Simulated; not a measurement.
Functionals compared on N on monolayer 1H WS2, one in a 3x3 cell, started at the site 'top S', in the program (plane waves, PAW). The structure was relaxed with PBE; the other rows are single points on it, each with its references at the same level. Cutoff 420 eV (500 eV for r2SCAN). The points keep PBE's geometry, so the relaxation of a polaron and the settling of charge on one site are left out.

Set-up: 28 atoms; mesh 2x2x1; 0.01 eV smearing; dipole correction on; 1 atoms held, the rest relaxed; held to the part of the start's symmetry that mesh and held atoms allow; spin-polarised, ending with about 1.0 μB a cell; orders that need a larger cell were not tried, no spin-orbit, no U, no dispersion correction. At the end it is bonded to S. In PBE it is, or lies within 0.03 eV of, the lowest of the starts that converged. These notes are the PBE run's. r2SCAN: The program's check for a lower electronic state was not made. Adsorption energies are against ½ N2(g). A negative adsorption energy means that the adsorbate is more stable on the surface than in its reference.

```
functional  adsorption energy (eV)  magnetic moment of the cell (μB)  rough cost of the single point
----------  ----------------------  --------------------------------  ------------------------------
PBE                           3.99                              1.00                               –
RPBE                          4.10                              1.00   around 3 core-minutes (rough)
r2SCAN                        3.96                              1.00          roughly 5 core-minutes
```

The program is a quantum-chemistry and plane-wave code.
